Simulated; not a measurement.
Consider Sr in the fcc (Cu type) structure (space group Fm-3m, No. 225; a = 5.923 Å).

The other end (x = 1) is Ca in the fcc (Cu type) structure (space group Fm-3m, No. 225): 40.58 Å³/atom, gap zero.

Calculations: PBEsol, PAW, 420 eV (spin-orbit coupling left out).

For the base:

The band gap comes out as zero.

Modification: a fraction x = 0.5 of the Sr sites is given to Ca, ordered in a cell of 4 atoms (starting symmetry Pmmn) and fully relaxed.

Starting cell:

```xyz
4
Lattice="0.0000 -2.8492 -2.8492 -5.6984 0.0000 0.0000 0.0000 5.6984 -5.6984" Properties=species:S:1:pos:R:3 pbc="T T T"
Ca     0.0000     0.0000     0.0000
Sr    -2.8492     2.8492    -5.6984
Sr     0.0000     2.8492    -2.8492
Ca    -2.8492     0.0000    -2.8492
```

Question: What does the calculation give for the mixing energy and band gap after the change?

Answer: The mixing energy amounts to +0.01 eV/atom (to 0.01 eV only: unlike meshes or grids); the band gap remains zero.

Each cell is one ordered arrangement of few atoms, which overstates ordering effects compared with a random alloy. No phonon test of stability was made.
